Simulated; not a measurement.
BAs, response to strain

The parent structure is BAs in the zinc blende structure (space group F-43m, No. 216; a = 4.8093 Å). Axes: x, y, z lie along the cube axes.

Strains are applied to the cell and any free atomic positions relax; under biaxial strain the out-of-plane vector relaxes too.

Level of theory: DFT with PBE, PAW potentials and a 420 eV plane-wave cutoff, no SOC.

Candidates:
(a) biaxial strain −1.25 %, plane normal [111], relaxed out of plane
(b) biaxial strain +1.25 %, plane normal [111], relaxed out of plane
(c) biaxial strain +0.83 %, plane normal [111], relaxed out of plane
(d) biaxial strain −1.67 %, plane normal [111], relaxed out of plane
(e) biaxial strain +2.08 %, plane normal [111], relaxed out of plane

Q: Order them by out-of-plane strain, highest first.

A: (d) biaxial strain −1.67 %, plane normal [111], relaxed out of plane (+0.37 %), (a) biaxial strain −1.25 %, plane normal [111], relaxed out of plane (+0.28 %), (c) biaxial strain +0.83 %, plane normal [111], relaxed out of plane (-0.17 %), (b) biaxial strain +1.25 %, plane normal [111], relaxed out of plane (-0.26 %), (e) biaxial strain +2.08 %, plane normal [111], relaxed out of plane (-0.42 %)

Whether these cells are dynamically stable was not tested.
